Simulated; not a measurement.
The reference is CsSnI3 in the cubic perovskite structure (space group Pm-3m, No. 221).

```yaml
crystal:
  lattice:
    - [6.27133, 0.00000, 0.00000]
    - [0.00000, 6.27133, 0.00000]
    - [0.00000, 0.00000, 6.27133]
  atoms:
    - { symbol: Cs, position: [0.00000, 0.00000, 0.00000] }
    - { symbol: Sn, position: [0.50000, 0.50000, 0.50000] }
    - { symbol: I, position: [0.00000, 0.50000, 0.50000] }
    - { symbol: I, position: [0.50000, 0.50000, 0.00000] }
    - { symbol: I, position: [0.50000, 0.00000, 0.50000] }
```

Cartesian axes are those of the cell as printed.

All numbers come from PBE, scalar-relativistic without spin-orbit coupling.

Strains are applied to the cell and any free atomic positions relax; under stress the whole cell relaxes.

One change was made to it. Results:

| quantity | base | after |
|---|---|---|
| energy relative to the base (free energy F) | 0 meV/atom | +58 meV/atom |
| band gap | 0.45 eV | zero |
| shortest interatomic distance | 3.136 Å | 2.869 Å |

Problem. What was done to the base?
(A) uniaxial stress, 5 GPa compression along x
(B) uniaxial strain ε_xx = +5.48 %
(C) strain tensor (xx, yy, zz, yz, xz, xy) = (−0.91, −1.63, +2.14, −0.86, +1.06, −0.98) %

Solution. A, uniaxial stress, 5 GPa compression along x. For comparison, the band gap in the other runs: strain tensor (xx, yy, zz, yz, xz, xy) = (−0.91, −1.63, +2.14, −0.86, +1.06, −0.98) % gives 0.28 eV; uniaxial strain ε_xx = +5.48 % gives 0.45 eV.

A case with no gap was solved on a k-mesh chosen for an insulator, which is coarse for it. Spin-orbit coupling, missing from the scalar runs, can matter with I. Beyond what the load breaks, stability against distortions was not tested. All final runs are without spin polarisation. Many cubic perovskites are stable only at high temperature; tilts and polar distortions were not tested. The zero or small gap of CsSnI3 under uniaxial stress, 5 GPa compression along x and CsSnI3 under strain tensor (xx, yy, zz, yz, xz, xy) = (−0.91, −1.63, +2.14, −0.86, +1.06, −0.98) % can change with the level of theory.
